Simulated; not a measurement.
We look at the formation energy of SnO (P4/nmm) from the elements. Reaction: Sn (white tin) + 1/2 O2 (gas) → SnO (P4/nmm). The sign is products less reactants. The value is per atom of the solid.

SnO (P4/nmm), 4 atoms in the cell, k-point mesh 10×10×8 on the run's own vectors.
```yaml
crystal:
  lattice:
    - [3.83596, 0.00000, 0.00000]
    - [0.00000, 3.83596, 0.00000]
    - [0.00000, 0.00000, 4.75840]
  atoms:
    - { symbol: Sn, position: [0.00000, 0.50000, 0.24344] }
    - { symbol: Sn, position: [0.50000, 0.00000, 0.75656] }
    - { symbol: O, position: [0.50000, 0.50000, 0.00000] }
    - { symbol: O, position: [0.00000, 0.00000, 0.00000] }
```

Sn (white tin, I4₁/amd), 2 atoms in the cell, k-point mesh 22×22×22 on the run's own vectors. Conventional cell: a = b = 5.863 Å, c = 3.168 Å, α = β = γ = 90.00°.

An isolated O2 molecule (triplet) in a box of 11 × 11 × 13 Å.

All numbers come from an electronic-structure code, plane waves with PAW, its PAW set soft_1, cutoff 420 eV, 500 eV for r2SCAN. The structures are at rest with PBE+D3(BJ); other levels are single points on them. HSE06 runs on coarser k-point meshes, mended by the PBE difference between the two meshes. Some cells are metallic or hold partly filled levels, where a hybrid on a coarse mesh is less sure. Neutral cells; Fermi-Dirac smearing of at most 0.10 eV in the solids, energies taken to zero width. The lattices are those relaxed with PBE+D3(BJ), so at other levels the solids can be strained, which adds to the spread. A dispersion term (D3(BJ), or D4 for r2SCAN) was computed beside these levels and is taken off wherever the name lacks it. Space groups of crystals are read within 0.01 Å. Static lattices, no vibrational contributions. Spin-orbit coupling is left out.

Problem. What value does r2SCAN give?

Solution. -1.42 eV/atom, for Sn (white tin) + 1/2 O2 (gas) → SnO (P4/nmm).

Problem. List the value at the remaining levels and say how far they part.

Solution. 
```
Functional  value (eV/atom)  less r2SCAN
----------  ---------------  -----------
PBE+D3(BJ)            -1.32         0.10
r2SCAN+D4             -1.44        -0.02
HSE06                 -1.26         0.16
```

The levels shown span 0.18 eV/atom, from r2SCAN+D4 (-1.44) to HSE06 (-1.26).
